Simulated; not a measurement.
**Several settings converged on ZnBiF₆ (R3, 8 atoms in the cell)**

```xyz
8
Lattice="2.7610 1.5940 4.7647 -2.7610 1.5940 4.7647 0.0000 -3.1881 4.7647" Properties=species:S:1:pos:R:3 pbc="T T T"
Zn     0.0000     0.0000     7.1971
Bi     0.0000     0.0000     0.0000
F     -0.5410     1.5260     8.2876
F      0.5410    -1.5260     6.0065
F     -1.0510    -1.2315     8.2876
F      1.0510     1.2315     6.0065
F      1.5920    -0.2945     8.2876
F     -1.5920     0.2945     6.0065
```

Base method: LDA (PW92), default PAW files made with PBE (plane waves).

Base settings: basis.ecutwfc = 30.9 Ry; kpoints.mp_grid.grid = 6 6 6; hamiltonian.xc = lda; hamiltonian.pseudopotentials = {kind: paw} (the program's default PAW files); scf.occupations.method = fermi_dirac; scf.occupations.width = 0.0073 Ry.

The count of work is k-points × plane waves × bands × iterations; it is no time. Core times come from one kind of shared machine, to one figure; runs under 30 s give none.

**The k-point mesh at a smearing width of 0.02 eV**

In this ladder: scf.occupations.width = 0.0015 Ry.

Only quantities that move along the ladder and can be compared are tabulated.

| kpoints.mp_grid.grid | free energy less the last step's (meV/atom) | largest difference of a force vector from the last step's (eV/Å) | count of work / last | core time / last (rough) |
|---|---|---|---|---|
| 3 3 3 | 0.64 | 0.017 | 0.0091 | – |
| 4 4 4 | 0.53 | 0.006 | 0.017 | – |
| 5 5 5 | 0.68 | 0.019 | 0.031 | – |
| 7 7 7 | -0.42 | 0.005 | 0.082 | 0.07 |
| 10 10 10 | -0.05 | 0.001 | 0.21 | 0.2 |
| 12 12 12 | -0.02 | 0.001 | 0.36 | 0.4 |
| 17 17 17 | 0.00 | 0.000 | 1.0 | 1 |

Coarsest kpoints.mp_grid.grid that holds the forces within 0.01 eV/Å of the last step, with all finer ones: 7 7 7, at 0.082 of the last step's count of work and about 0.07 of the last step's time; the step before is off by 0.019 eV/Å.

**The width of Fermi-Dirac smearing**

In this ladder: kpoints.mp_grid.grid = 10 10 10.

Narrow widths need finer meshes than wide ones. Here the mesh is fine enough: even at the narrower 0.0015 Ry, 10 10 10 is within 0.05 meV/atom of the finest mesh.

Only quantities that move along the ladder and can be compared are tabulated; pressure and forces are left out.

| scf.occupations.width | free energy less the last step's (meV/atom) | energy extrapolated to zero width less the last step's (meV/atom) | core time / last (rough) |
|---|---|---|---|
| 0.0735 Ry | -270.75 | -9.05 | 1 |
| 0.0367 Ry | -67.06 | -2.19 | 1.0 |
| 0.022 Ry | -24.27 | -4.24 | 0.9 |
| 0.0073 Ry | 0.00 | 0.00 | 1 |

Widest scf.occupations.width that holds the free energy within 5 meV/atom: not settled: the last two steps still differ by 24 meV/atom, over half the tolerance, so the ladder does not show it.

Widest scf.occupations.width that holds the energy extrapolated to zero width within 2 meV/atom: not settled: the last two steps still differ by 4.2 meV/atom, over half the tolerance, so the ladder does not show it.

The extrapolation to zero width removes most of the smearing's effect on the energy.

**The mesh under tetrahedron occupations**

In this ladder: scf.occupations.method = tetrahedron; scf.occupations.width = default.

Only quantities that move along the ladder and can be compared are tabulated.

| kpoints.mp_grid.grid | free energy less the last step's (meV/atom) | largest difference of a force vector from the last step's (eV/Å) | count of work / last | core time / last (rough) |
|---|---|---|---|---|
| 3 3 3 | -1.80 | 0.023 | 0.012 | – |
| 4 4 4 | 1.13 | 0.005 | 0.031 | – |
| 5 5 5 | 0.06 | 0.006 | 0.050 | – |
| 7 7 7 | 0.04 | 0.001 | 0.13 | 0.1 |
| 11 11 11 | -0.03 | 0.000 | 0.49 | 0.6 |
| 14 14 14 | 0.00 | 0.000 | 1.0 | 1 |

Coarsest kpoints.mp_grid.grid that holds the free energy within 1 meV/atom of the last step, with all finer ones: 5 5 5, at 0.050 of the last step's count of work; the step before is off by 1.1 meV/atom.

Coarsest kpoints.mp_grid.grid that holds the forces within 0.02 eV/Å of the last step, with all finer ones: 4 4 4, at 0.031 of the last step's count of work; the step before is off by 0.023 eV/Å.

On the base run: the starting cell comes from a database of computed structures (which also holds hypothetical and non-ambient phases and stackings), without a prior relaxation at this level. Its lattice was rescaled by up to half a per cent. The Zn atom was moved a little off its site along the threefold axis on purpose, which lowers the symmetry from R-3 to the R3 given above. The program's pressure includes its estimate of the finite-basis (Pulay) stress.

Left out of this page: 1 run of the series outside the window shown, repeating another row's setting, or not comparable.

Keys are those of the program.
